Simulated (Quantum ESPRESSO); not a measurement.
# Short convergence ladders for Sr (Fm-3m, 1 atom in the cell)

```
CELL_PARAMETERS angstrom
      0.00000     3.03088     3.03088
      3.03088     0.00000     3.03088
      3.03088     3.03088     0.00000
ATOMIC_POSITIONS crystal
  Sr 0.00000 0.00000 0.00000
```

Base method: PBE, PSlibrary ultrasoft (PBE) pseudopotentials (plane waves; Quantum ESPRESSO).

Base settings: ecutwfc = 45 Ry; ecutrho = 315 Ry; occupations = smearing; smearing = fd; degauss = 0.0073499 Ry; potentials = {Sr: Sr.pbe-spn-rrkjus_psl.1.0.0.UPF}; K_POINTS = automatic 9 9 9 0 0 0; conv_thr = 1e-09 Ry; mixing_beta = 0.7.

The count of work is k-points × plane waves × bands × iterations; it is no time. Core times come from one kind of shared machine, to one figure; runs under 30 s give none.

**The width of Fermi-Dirac smearing**

In this ladder: K_POINTS = automatic 15 15 15 0 0 0.

Narrow widths need finer meshes than wide ones, so the last steps can hold mesh noise.

Only quantities that move along the ladder and can be compared are tabulated; pressure and forces are left out, as mesh noise rules them at narrow widths.

| degauss | free energy less the last step's (meV/atom) | energy extrapolated to zero width less the last step's (meV/atom) |
|---|---|---|
| 0.073499 Ry | -1873.64 | -252.29 |
| 0.036749 Ry | -512.39 | -23.52 |
| 0.02205 Ry | -174.52 | 0.21 |
| 0.0147 Ry | -65.03 | 0.96 |
| 0.0073499 Ry | 0.00 | 0.00 |

Widest degauss that holds the energy extrapolated to zero width within 2 meV/atom of the last step, with all finer ones: 0.02205 Ry; the step before is off by 24 meV/atom.

Widest degauss that holds the free energy within 5 meV/atom: not settled: the last two steps still differ by 65 meV/atom, over half the tolerance, so the ladder does not show it.

The extrapolation to zero width removes most of the smearing's effect on the energy.

**The width of Methfessel-Paxton smearing**

In this ladder: smearing = mp; K_POINTS = automatic 15 15 15 0 0 0.

Narrow widths need finer meshes than wide ones, so the last steps can hold mesh noise.

Only quantities that move along the ladder and can be compared are tabulated; pressure and forces are left out, as mesh noise rules them at narrow widths.

```tsv
degauss	free energy less the last step's (meV/atom)
0.073499 Ry	7.98
0.036749 Ry	2.17
0.02205 Ry	-1.06
0.0147 Ry	-1.14
0.0073499 Ry	-0.23
0.0036749 Ry	0.00
```

Widest degauss that holds the free energy within 5 meV/atom of the last step, with all finer ones: 0.036749 Ry; the step before is off by 8.0 meV/atom.

**The mesh under tetrahedron occupations**

In this ladder: occupations = tetrahedra_opt; smearing = default; degauss = default.

Only quantities that move along the ladder and can be compared are tabulated.

| K_POINTS | free energy less the last step's (meV/atom) | pressure (GPa) | count of work / last | core time / last (rough) |
|---|---|---|---|---|
| automatic 4 4 4 0 0 0 | -34.52 | -0.41 | 0.024 | – |
| automatic 5 5 5 0 0 0 | -16.14 | -0.33 | 0.030 | – |
| automatic 6 6 6 0 0 0 | 25.47 | -0.15 | 0.041 | – |
| automatic 8 8 8 0 0 0 | -4.28 | -0.32 | 0.074 | – |
| automatic 9 9 9 0 0 0 | 1.14 | -0.27 | 0.089 | – |
| automatic 11 11 11 0 0 0 | -1.03 | -0.30 | 0.14 | – |
| automatic 14 14 14 0 0 0 | -0.12 | -0.27 | 0.32 | 0.3 |
| automatic 18 18 18 0 0 0 | 0.04 | -0.26 | 0.49 | 0.5 |
| automatic 22 22 22 0 0 0 | 0.00 | -0.26 | 1.0 | 1 |

Coarsest K_POINTS that holds the free energy within 2 meV/atom of the last step, with all finer ones: automatic 9 9 9 0 0 0, at 0.089 of the last step's count of work; the step before is off by 4.3 meV/atom.

Coarsest K_POINTS that holds the pressure within 0.1 GPa of the last step, with all finer ones: automatic 8 8 8 0 0 0, at 0.074 of the last step's count of work; the step before is off by 0.11 GPa.

On the base run: the starting cell has typed, rounded lattice constants, without a prior relaxation at this level. Its lattice was rescaled by up to half a per cent.

Left out of this page: 4 runs of the series outside the window shown, repeating another row's setting, or not comparable.
